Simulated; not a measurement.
The reference is SnSe2 in the CdI2 type structure (space group P-3m1, No. 164; a = 3.826 Å, c = 6.231 Å; layered, stacked along the Cartesian z axis).

Method: r2SCAN+rVV10 (PAW, no SOC).

Before the change:

- Shortest interatomic distance: 5.128 bohr

Modification: the layers are restacked (two layers a cell, second shifted by a/√3 one way, start P-3m1; a/√3 is a third of the long diagonal of a hexagonal layer's cell, and shifts in brackets are in units of the in-plane vectors) and relaxed.

Starting cell:

```yaml
crystal:
  lattice:
    - [-1.91292, -3.31327, 0.00000]
    - [-1.91292, 3.31327, 0.00000]
    - [0.00000, 0.00000, -12.46185]
  atoms:
    - { symbol: Se, position: [0.66667, 0.33333, 0.00000] }
    - { symbol: Sn, position: [0.00000, 0.00000, 0.87353] }
    - { symbol: Se, position: [0.33333, 0.66667, 0.74706] }
    - { symbol: Se, position: [0.00000, 0.00000, 0.50000] }
    - { symbol: Sn, position: [0.33333, 0.66667, 0.37353] }
    - { symbol: Se, position: [0.66667, 0.33333, 0.24706] }
```

Task: Estimate the effect on the energy relative to the base.

Result: The energy goes up by 18 meV/atom.

Task: Predict the new shortest interatomic distance.

Result: The shortest interatomic distance drops by 0.006 bohr, from 5.128 bohr to 5.122 bohr.

Task: What happens to the gap character?

Result: The gap character (in this cell's own zone, which can be folded) amounts to indirect, Γ–M (25 % along) → L.

Stability against distortions was not tested.
